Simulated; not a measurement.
Base system: CaF2 in the fluorite structure (space group Fm-3m, No. 225; a = 5.511 Å). Axes: x, y, z lie along the cube axes.

Computed with PBE, no SOC.

For the base:

| Quantity | Value |
|---|---|
| Smallest direct gap | 7.39 eV |
| Band gap | 7.14 eV |

One thing is altered: a free-standing slab of 6 layers (18 atoms, 3 a layer) is cut normal to [111], with 15 Å of vacuum and the in-plane cell held at bulk.

Q: What happens to the smallest direct gap?

A: The smallest direct gap falls by 0.489 eV (7.39 eV → 6.91 eV).

Q: How does this affect the excess energy per area of both faces?

A: The excess energy per area of both faces (slab less bulk energy over the cell's area: twice a surface energy) comes out as 0.74 J/m².

Q: How does this affect the band gap?

A: The band gap shrinks by 0.45 eV to 6.69 eV.

Slab and bulk use different k-meshes, which limits the precision of the excess energy. Stability against distortions was not tested.
